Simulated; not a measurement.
Partial pair distribution functions of a relaxed model of amorphous Si24O18C12N12H6, broadened by 0.06 Å; density 2.24 g/cm³. All values below come from PBE, scalar-relativistic without spin-orbit coupling (plane waves to 420 eV, PAW). In the spin-polarised cell the level spacing at the Fermi energy can part levels of unlike spin.

A CHGNet melt-quench gave the starting glass, which DFT then relaxed. O and N atoms were pushed apart under 1.9 Å during the dynamics, to hinder bonds among them. The hot cell started wider than the set density and was brought back towards it in steps. It is the lowest in DFT energy of 2 quenches. It is a model cell: composition and starting density were chosen by hand, and all elements were melted together. No dispersion term was used. Its density started from a set value of 2.25 and ended at 2.24 g/cm³. The simulated quench (nominally 710 K/ps over its main leg) is rapid and tends to freeze in more defects than a deposited or slowly cooled glass has. One small periodic cell is one sample of the glass; other quenches scatter about these values. Volume and shape were free in the relaxation. Stress components on the final sampling reach 0.7 GPa. On a 2×2×2 Γ-centred mesh force components of up to 0.22 eV/Å stay, since the relaxation ran on the zone centre alone. Cycles of charging lowered its energy after that relaxation.

| r (Å) | g Si-O | g Si-N | g Si-Si | g O-O |
|---|---|---|---|---|
| 1.40 | 0.00 | 0.00 | 0.00 | 0.00 |
| 1.50 | 0.54 | 0.01 | 0.00 | 0.00 |
| 1.60 | 8.01 | 1.13 | 0.00 | 0.00 |
| 1.70 | 10.52 | 9.36 | 0.00 | 0.00 |
| 1.80 | 2.35 | 9.85 | 0.00 | 0.00 |
| 1.90 | 0.77 | 1.69 | 0.00 | 0.00 |
| 2.00 | 0.12 | 0.05 | 0.00 | 0.00 |
| 2.10 | 0.00 | 0.00 | 0.00 | 0.00 |
| 2.20 | 0.00 | 0.00 | 0.06 | 0.00 |
| 2.30 | 0.00 | 0.00 | 0.88 | 0.00 |
| 2.40 | 0.11 | 0.00 | 2.23 | 0.05 |
| 2.50 | 0.16 | 0.10 | 0.93 | 0.91 |
| 2.60 | 0.06 | 0.51 | 0.42 | 3.26 |
| 2.70 | 0.30 | 0.31 | 0.61 | 4.67 |
| 2.80 | 0.18 | 0.47 | 0.97 | 3.17 |
| 2.90 | 0.17 | 1.33 | 1.72 | 1.53 |
| 3.00 | 0.34 | 1.26 | 1.88 | 0.81 |
| 3.10 | 0.84 | 1.06 | 2.34 | 0.48 |
| 3.20 | 1.13 | 0.99 | 2.38 | 0.65 |
| 3.30 | 1.25 | 0.60 | 1.45 | 0.81 |
| 3.40 | 1.01 | 0.98 | 0.83 | 0.45 |
| 3.50 | 0.48 | 0.71 | 0.49 | 0.78 |
| 3.60 | 1.16 | 0.80 | 0.68 | 0.66 |
| 3.70 | 1.46 | 1.21 | 0.70 | 0.60 |
| 3.80 | 1.34 | 0.98 | 0.58 | 0.57 |
| 3.90 | 0.91 | 0.80 | 0.70 | 0.25 |
| 4.00 | 0.92 | 1.19 | 0.59 | 0.30 |
| 4.10 | 1.24 | 1.73 | 0.90 | 0.53 |
| 4.20 | 1.31 | 1.84 | 1.28 | 0.47 |
| 4.30 | 1.49 | 1.40 | 1.21 | 0.71 |
| 4.40 | 1.41 | 1.12 | 0.98 | 0.98 |
| 4.50 | 1.50 | 0.82 | 1.11 | 0.93 |
| 4.60 | 1.08 | 0.91 | 1.09 | 1.65 |
| 4.70 | 0.70 | 1.01 | 0.75 | 1.60 |

Within 2.06 Å each Si has 1.50 O neighbours on average.
